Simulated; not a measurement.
# Worked sum: adsorption energy of Sn on slab B, per atom

This concerns the adsorption energy of Sn on slab B, per atom. Reaction: cell B + Sn (atom) → cell A. A negative value means that the right-hand side lies lower.

A: a slab of Ru (hcp, P6₃/mmc) cut along (0001), 37 atoms, hexagonal cell of 8.17 Å (57.7 Å²), symmetry P3m1, 8.6 Å thick under 16 Å of vacuum, in-plane vectors held at the crystal's; planes from bottom to top: Ru9 × 4 | Sn, its two faces unlike (dipole correction applied); added, foreign or displaced atoms, above the top plane: Sn bound to 3 Ru at 2.74 Å; against B it holds Sn more, on a cell with nine atoms a plane. Spin state of A with PBE: run without spin.

B: a slab of Ru (hcp, P6₃/mmc) cut along (0001), 36 atoms, hexagonal cell of 8.17 Å (57.7 Å²), symmetry P-3m1, 6.3 Å thick under 16 Å of vacuum, in-plane vectors held at the crystal's; planes from bottom to top: Ru9 × 4; all atoms within 0.5 Å of the crystal's sites, so no reconstruction; spin state with PBE: run without spin.

An isolated Sn atom (triplet) in a box of 11 × 11 × 12 Å.

The program with PAW potentials; structures come from PBE relaxations, nuclei static, no net charge. The program runs with its default PAW set. Other levels take these structures. The lattices are those relaxed with PBE, so at other levels the solids can be strained. Larger cells are relaxed from a start prepared with the learned potential CHGNet, on a coarser mesh till forces fall under 0.03 eV/Å, which some starts already meet. A dispersion term (D3(BJ), or D4 for r2SCAN) was computed beside these levels and is taken off wherever the name lacks it. The runs are scalar-relativistic, without spin-orbit coupling. Cell A has symmetry P3m1 and got no random move, so less symmetric positions, which may lie lower, weren't tried.

Total energies of the cells in eV, at zero smearing width. They compare only within one column; the weights balance every element.

```tsv
cell	atoms	weight	r2SCAN
A: Ru(0001) slab with Sn	37	+1	-218084.20281
B: Ru(0001) slab	36	−1	-212044.48916
Sn (atom)	1	−1	-6035.38052
```

r2SCAN: (-218084.20281) − (-212044.48916) − (-6035.38052) = -4.333 eV.

What follows from the r2SCAN value: Per mole of the reaction as written, -4.333 eV × 96.485 = -418.1 kJ.
